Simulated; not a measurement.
Cell of AlAs/CdS (001) superlattice on AlAs, mixed-anion interfaces in a 2x1 pattern (CdS held in this type, which need not be the stable form), relaxed at this level with a, b, angles of the cell held:

```
CELL_PARAMETERS angstrom
      8.10244     0.00000     0.00000
      0.00000     4.05122     0.00000
      0.00000     0.00000    35.81438
ATOMIC_POSITIONS crystal
  S  0.25000 0.00000 0.00732
  As 0.75000 0.00000 0.00518
  Al 0.25000 0.50000 0.04352
  Al 0.75000 0.50000 0.04261
  As 0.00069 0.50000 0.08280
  As 0.49931 0.50000 0.08280
  Al 0.00323 0.00000 0.12270
  Al 0.49677 0.00000 0.12270
  As 0.25000 0.00000 0.16350
  As 0.75000 0.00000 0.16185
  Al 0.25000 0.50000 0.20329
  Al 0.75000 0.50000 0.20192
  As 0.99777 0.50000 0.24257
  As 0.50223 0.50000 0.24257
  Al 0.99758 0.00000 0.28251
  Al 0.50242 0.00000 0.28251
  As 0.25000 0.00000 0.32144
  As 0.75000 0.00000 0.32349
  Al 0.25000 0.50000 0.36112
  Al 0.75000 0.50000 0.36371
  As 0.00579 0.50000 0.40238
  As 0.49421 0.50000 0.40238
  Al 0.99865 0.00000 0.44211
  Al 0.50135 0.00000 0.44211
  S  0.25000 0.00000 0.47821
  As 0.75000 0.00000 0.48069
  Cd 0.25000 0.50000 0.52585
  Cd 0.75000 0.50000 0.52591
  S  0.00362 0.50000 0.56909
  S  0.49638 0.50000 0.56909
  Cd 0.00384 0.00000 0.61259
  Cd 0.49616 0.00000 0.61259
  S  0.25000 0.00000 0.65664
  S  0.75000 0.00000 0.65467
  Cd 0.25000 0.50000 0.69999
  Cd 0.75000 0.50000 0.69815
  S  0.99715 0.50000 0.74220
  S  0.50285 0.50000 0.74220
  Cd 0.99607 0.00000 0.78553
  Cd 0.50393 0.00000 0.78553
  S  0.25000 0.00000 0.82743
  S  0.75000 0.00000 0.83002
  Cd 0.25000 0.50000 0.87027
  Cd 0.75000 0.50000 0.87373
  S  0.00737 0.50000 0.91531
  S  0.49263 0.50000 0.91531
  Cd 0.99329 0.00000 0.95868
  Cd 0.50671 0.00000 0.95868
```

Method: PBE (plane waves to 420 eV, PAW). No spin–orbit coupling. Its k-point mesh 3×6×1, Fermi–Dirac width 0.01 eV.

Question: Give the plane-averaged electrostatic potential energy of an electron along the normal (the smooth PAW potential), about its mean over the cell.

Answer: 
```
z (Å)   V (eV)
------  ------
0.000     0.53
0.448    -0.23
0.746    -0.96
1.194    -0.03
1.641     0.35
1.940     0.02
2.388    -0.32
2.835     1.39
3.134     1.30
3.581    -0.40
4.029     0.07
4.477     0.34
4.775     0.04
5.223    -0.35
5.671     1.33
5.969     1.36
6.417    -0.33
6.864     0.01
7.163     0.32
7.611     0.08
8.058    -0.44
8.357     0.67
8.804     1.41
9.252    -0.28
9.551    -0.38
9.998     0.30
10.446    0.09
10.894   -0.48
11.192    0.55
11.640    1.44
12.087   -0.19
12.386   -0.43
12.833    0.28
13.281    0.14
13.580   -0.44
14.027    0.41
14.475    1.46
14.773    0.48
15.221   -0.53
15.669    0.25
15.967    0.25
16.415   -0.70
16.863   -0.54
17.161    0.17
17.609    0.57
18.056    0.78
18.504   -0.68
18.803   -1.29
19.250   -0.33
19.698    0.54
19.996   -0.38
20.444   -0.82
20.892    0.10
21.190    0.69
21.638   -0.66
22.086   -1.06
22.384   -0.18
22.832    0.48
23.279   -0.71
23.578   -0.77
24.025    0.25
24.473    0.28
24.772   -0.73
25.219   -0.94
25.667    0.47
26.115   -0.06
26.413   -0.72
26.861   -0.57
27.308    0.71
27.607    0.17
28.055   -1.10
28.502   -0.39
28.801    0.55
29.248   -0.13
29.696   -0.75
29.995   -0.47
30.442    0.70
30.890   -0.45
31.188   -1.09
31.636   -0.22
32.084    0.67
32.531   -0.61
32.830   -0.76
33.278    0.10
33.725    0.43
34.024   -0.61
34.471   -1.07
34.919    0.48
35.217    1.30
35.665    0.66
```
